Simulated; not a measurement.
Take Se (space group P3_121, No. 152; a = 4.039 Å, c = 5.120 Å; made of chains) as the base.

Computed with Kohn–Sham DFT with the PBEsol functional, run with PAW and 420 eV plane waves, no SOC, earlier PAW set.

One element swap was made, and on relaxing the crystal went over to simple cubic (Pm-3m, one atom per cell). Results:

```tsv
quantity	base	after
band gap	0.39 eV	zero
density	5.44 g/cm³	6.39 g/cm³
shortest interatomic distance	243.7 pm	269.0 pm
```

Question: Which change produced these results?
A) Se → As
B) Se → Ge
C) Se → Te

Answer: A, Se → As. For comparison, the shortest interatomic distance in the other runs: Se → Te gives 290.8 pm; Se → Ge gives 266.8 pm.

Spin-orbit coupling, missing from the scalar runs, can matter with Te. Stability against distortions was not tested. As relaxed here, Ge is a hypothetical phase, not in the database extracts checked. For As in this form, whether it has been made was not checked. As and Ge both left the chain structure on relaxing and became simple cubic (Pm-3m), with six equal neighbours per atom. No dispersion term is included in the PBEsol runs. This is not the structure that As has at room temperature and ambient pressure. The zero or small gap of Te can change with the level of theory.
